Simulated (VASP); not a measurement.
AuAl2: stress against strain

AuAl2 (fluorite, Fm-3m, 18.507 Å³/atom and stress up to 0.08 GPa in the relaxed cell, cube axes along x, y and z) under a strain ε along a cube axis (axis z), the other axes held. PBE in VASP (plane waves, PAW), 480 eV, 14×14×14 Γ-centred mesh, Methfessel-Paxton smearing 0.10 eV; ions are relaxed, or left where forces stay under 0.02 eV/Å, within the symmetry of each cell. Stress is positive for a compressed cell.

Here s stands for strain and y for stress zz.

```csv
strain (%),stress zz (GPa)
-1.50,2.24
-1.00,1.49
-0.50,0.78
0.00,0.08
0.50,-0.60
1.00,-1.27
1.50,-1.92
3.00,?
```

Question: Fit y against s with a straight line, and predict the withheld value at s = 3.00.

Answer: Means: s 0, y 0.114. About the means, the sum of products is -9.6900 and the sum of squares of s is 7.0000; the slope is their ratio. Least squares gives y = 0.114 - 1.3843·s. Residuals (row less fit): 0.050, -0.008, -0.026, -0.034, -0.022, 0.000, 0.042; standard error 0.036 (degrees of freedom: 5). The slope gives the elastic constant C11 = about 140 GPa. At the withheld row, y = 0.114 - 1.3843 × 3.0 = -4.039 GPa. The calculation gives -3.79 GPa, 0.249 GPa above the prediction (4.1 % of the range of y with this row included). The row lies outside the fitted rows, so this is an extrapolation. From the scatter of the fitted rows alone, a prediction at this place has a standard error of 0.057 GPa, so the miss is 4.4 times that.

A polynomial of degree 2 through the 12 other runs of the series gives -3.76 there, so most of the miss is curvature that the fit leaves out. In a metal these values are sensitive to mesh and smearing; energies are taken to zero smearing, stresses follow the free energy. Spin-orbit coupling is left out, which can shift these values for the heavy elements here. For AuAl2: the electron count is odd and the run is not spin-polarised, which forces a metal. Rows are the converged runs of the series near zero and its far end, less any whose ions stayed unrelaxed beside relaxed ones; series whose fitted rows scatter by over a few per cent of the range, as at a crossing or softening among them, aren't shown in this form. Most that stay on the fit to the last digits aren't either.
